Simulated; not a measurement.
Consider this model of amorphous silicon nitride (Si36N48).

```yaml
crystal:
  lattice:
    - [9.87029, -0.05842, -0.10722]
    - [-0.05842, 9.83097, 0.40907]
    - [-0.10722, 0.40907, 9.90765]
  atoms:
    - { symbol: Si, position: [0.10273, 0.50898, 0.83807] }
    - { symbol: Si, position: [0.40367, 0.11607, 0.00707] }
    - { symbol: Si, position: [0.69145, 0.07823, 0.88459] }
    - { symbol: Si, position: [0.33414, 0.93076, 0.22654] }
    - { symbol: Si, position: [0.90605, 0.89162, 0.02237] }
    - { symbol: Si, position: [0.46271, 0.95101, 0.51834] }
    - { symbol: Si, position: [0.80968, 0.57895, 0.77947] }
    - { symbol: Si, position: [0.91490, 0.55510, 0.07656] }
    - { symbol: Si, position: [0.99794, 0.89085, 0.47535] }
    - { symbol: Si, position: [0.57622, 0.46734, 0.61606] }
    - { symbol: Si, position: [0.37251, 0.25680, 0.50125] }
    - { symbol: Si, position: [0.31872, 0.51143, 0.65563] }
    - { symbol: Si, position: [0.20338, 0.52440, 0.10660] }
    - { symbol: Si, position: [0.56321, 0.86727, 0.99826] }
    - { symbol: Si, position: [0.16769, 0.65912, 0.37321] }
    - { symbol: Si, position: [0.46991, 0.40975, 0.20988] }
    - { symbol: Si, position: [0.51412, 0.12282, 0.31498] }
    - { symbol: Si, position: [0.31423, 0.74910, 0.89329] }
    - { symbol: Si, position: [0.11224, 0.68519, 0.65160] }
    - { symbol: Si, position: [0.67021, 0.23441, 0.11862] }
    - { symbol: Si, position: [0.39199, 0.70173, 0.18586] }
    - { symbol: Si, position: [0.89058, 0.68924, 0.27640] }
    - { symbol: Si, position: [0.17919, 0.34402, 0.28268] }
    - { symbol: Si, position: [0.77564, 0.10059, 0.54995] }
    - { symbol: Si, position: [0.94038, 0.13175, 0.25210] }
    - { symbol: Si, position: [0.68395, 0.40121, 0.92701] }
    - { symbol: Si, position: [0.06039, 0.18115, 0.51533] }
    - { symbol: Si, position: [0.79921, 0.37913, 0.36986] }
    - { symbol: Si, position: [0.81661, 0.88835, 0.73672] }
    - { symbol: Si, position: [0.54760, 0.73738, 0.73895] }
    - { symbol: Si, position: [0.39975, 0.02972, 0.76148] }
    - { symbol: Si, position: [0.69519, 0.87009, 0.43358] }
    - { symbol: Si, position: [0.18382, 0.23179, 0.80318] }
    - { symbol: Si, position: [0.10764, 0.13163, 0.07360] }
    - { symbol: Si, position: [0.10796, 0.95562, 0.75763] }
    - { symbol: Si, position: [0.60776, 0.64274, 0.37742] }
    - { symbol: N, position: [0.83391, 0.91634, 0.54737] }
    - { symbol: N, position: [0.19956, 0.40249, 0.75235] }
    - { symbol: N, position: [0.06903, 0.24162, 0.20205] }
    - { symbol: N, position: [0.27375, 0.77308, 0.28667] }
    - { symbol: N, position: [0.80211, 0.52552, 0.95157] }
    - { symbol: N, position: [0.19926, 0.27671, 0.44779] }
    - { symbol: N, position: [0.59102, 0.39138, 0.08362] }
    - { symbol: N, position: [0.96061, 0.89843, 0.84744] }
    - { symbol: N, position: [0.38891, 0.00801, 0.36260] }
    - { symbol: N, position: [0.72603, 0.22712, 0.95494] }
    - { symbol: N, position: [0.42176, 0.38741, 0.59007] }
    - { symbol: N, position: [0.53424, 0.12628, 0.14329] }
    - { symbol: N, position: [0.40804, 0.10425, 0.59169] }
    - { symbol: N, position: [0.87761, 0.25110, 0.50340] }
    - { symbol: N, position: [0.48014, 0.88901, 0.68052] }
    - { symbol: N, position: [0.92689, 0.72914, 0.10659] }
    - { symbol: N, position: [0.29341, 0.66118, 0.05007] }
    - { symbol: N, position: [0.73428, 0.92251, 0.98207] }
    - { symbol: N, position: [0.26759, 0.04971, 0.10455] }
    - { symbol: N, position: [0.47281, 0.85317, 0.14433] }
    - { symbol: N, position: [0.86653, 0.51196, 0.25428] }
    - { symbol: N, position: [0.09524, 0.85627, 0.61662] }
    - { symbol: N, position: [0.49597, 0.74157, 0.90501] }
    - { symbol: N, position: [0.01119, 0.74569, 0.38852] }
    - { symbol: N, position: [0.96617, 0.01934, 0.12461] }
    - { symbol: N, position: [0.69191, 0.44232, 0.75091] }
    - { symbol: N, position: [0.67987, 0.48897, 0.46324] }
    - { symbol: N, position: [0.74277, 0.75586, 0.32131] }
    - { symbol: N, position: [0.54825, 0.78335, 0.46216] }
    - { symbol: N, position: [0.78667, 0.23480, 0.25269] }
    - { symbol: N, position: [0.20750, 0.60599, 0.53771] }
    - { symbol: N, position: [0.34684, 0.18057, 0.84852] }
    - { symbol: N, position: [0.97593, 0.58748, 0.72949] }
    - { symbol: N, position: [0.26303, 0.91531, 0.83521] }
    - { symbol: N, position: [0.22088, 0.64600, 0.79191] }
    - { symbol: N, position: [0.01629, 0.05326, 0.40341] }
    - { symbol: N, position: [0.74400, 0.05515, 0.72200] }
    - { symbol: N, position: [0.49156, 0.57620, 0.26396] }
    - { symbol: N, position: [0.14872, 0.52400, 0.27338] }
    - { symbol: N, position: [0.11190, 0.12243, 0.67669] }
    - { symbol: N, position: [0.30451, 0.38074, 0.15479] }
    - { symbol: N, position: [0.51892, 0.02380, 0.90740] }
    - { symbol: N, position: [0.06427, 0.50106, 0.00626] }
    - { symbol: N, position: [0.64099, 0.04523, 0.43412] }
    - { symbol: N, position: [0.72777, 0.73440, 0.74138] }
    - { symbol: N, position: [0.07353, 0.20429, 0.92379] }
    - { symbol: N, position: [0.47813, 0.59618, 0.67591] }
    - { symbol: N, position: [0.47781, 0.28386, 0.35243] }
```

Methods: PBE, scalar-relativistic without spin-orbit coupling; r2SCAN, scalar-relativistic without spin-orbit coupling. Neutral PBE cell, which sets geometry, pressure and energy: sampling: a 2×2×2 Γ-centred mesh; Fermi-Dirac width 0.02 eV; no spin polarisation.

Preparation: random packing, a CHGNet melt and quench, and a DFT relaxation. N atoms were pushed apart under 1.9 Å during the dynamics, to hinder bonds among them. The hot cell started wider than the set density and was brought back towards it in steps. It is the lowest in DFT energy of 2 quenches. It is a model cell: composition and starting density were chosen by hand, and all elements were melted together. No dispersion term was used. Its density started from a set value of 2.98 and ended at 2.91 g/cm³. The simulated quench (nominally 300 K/ps over its main leg) is rapid and tends to freeze in more defects than a deposited or slowly cooled glass has. A cell of this size samples the disorder only roughly. Volume and shape were free in the relaxation.

Give the pressure, the energy against reference phases and the spacing of the highest filled and lowest empty levels.


```json
{
  "Pressure on a 2×2×2 Γ-centred mesh": "0.10 GPa",
  "Largest force and stress component on that mesh (the relaxation ran on the zone centre alone)": "0.07 eV/Å and 0.2 GPa",
  "Energy relative to beta Si3N4 (lowest mix at this level among the phases computed, not always the ambient ones)": "0.319 eV/atom",
  "Level gap on a 2×2×2 Γ-centred mesh (PBE)": "2.00 eV",
  "Level gap at the zone centre (PBE)": "2.07 eV",
  "Level gap at the zone centre (r2SCAN)": "2.44 eV",
  "Distance between the nearest levels spread over more than a fifth of the atoms or a third of the atoms of their main element (six at least) (PBE, zone centre)": "2.80 eV"
}
```

At PBE and the zone centre, how localised are the states just below and above the Fermi level (participation number: the atoms over which a state spreads)?

The highest filled state is spread over 3.2 atoms' worth, largest on N82, with weights by element (charge in smoothed Voronoi cells) N 0.86, Si 0.14. The lowest empty state is spread over 24.9 atoms' worth, largest on Si28, with weights by element (charge in smoothed Voronoi cells) Si 0.50, N 0.50.

At PBE the levels at the filled edge of the gap are localised (band-tail or defect states), and the nearest spread-out levels lie 2.8 eV apart at the zone centre.

Bonds are counted up to Si-Si 2.60 Å, Si-N 2.30 Å, N-N 1.70 Å. Two cations that share two anions don't count as bonded, nor two that share one unless they lie closer than Si-Si 2.38 Å.

Added carriers, by the program with PBE, scalar-relativistic without spin-orbit coupling on the zone centre alone. Charged cells keep the cell fixed and stand in a uniform background, with no image correction, at a width of 0.01 eV; where the count is odd the moment is locked at 1 μB, unless the neutral cell bore moments. Each starts from the undistorted neutral geometry alone. PBE's self-interaction favours spread-out carriers, so it can miss traps that a hybrid finds.

What happens at PBE when the cell takes an extra electron and the atoms relax?

Relaxation lowers the charged cell by 0.83 eV. The largest moves are Si24 0.70 Å, N37 0.39 Å, N50 0.15 Å, Si29 0.13 Å. The level picked out by filling order spreads over 4.4 atoms' worth, most on N82 (weight 0.46). That atom already carries the highest filled state of the neutral cell, so this level doesn't show where the added electron sits; the large move and the broken bond point to the surroundings of Si24. Bonds broken: Si24-N37. Made neutral again at that geometry, the cell lies +1.52 eV from the neutral start (a closed shell was imposed there, with levels 0.08 eV apart, so this is an upper bound).

What happens at PBE when the cell takes a hole and the atoms relax?

Relaxation lowers the charged cell by 0.16 eV. The largest moves are N82 0.08 Å, Si34 0.07 Å, N76 0.06 Å, Si33 0.05 Å. The level that was emptied spreads over 3.8 atoms' worth, most on N82 (weight 0.50): a localised (trapped) carrier, which neighbours of that atom can share. No bond crosses its cut-off with a change of over 0.15 Å. Made neutral again at that geometry, the cell lies +0.34 eV from the neutral start.

A PBE run started with 1 μB on atoms that lack a bond or may hold spare charge lost its moments; other starts weren't tried.
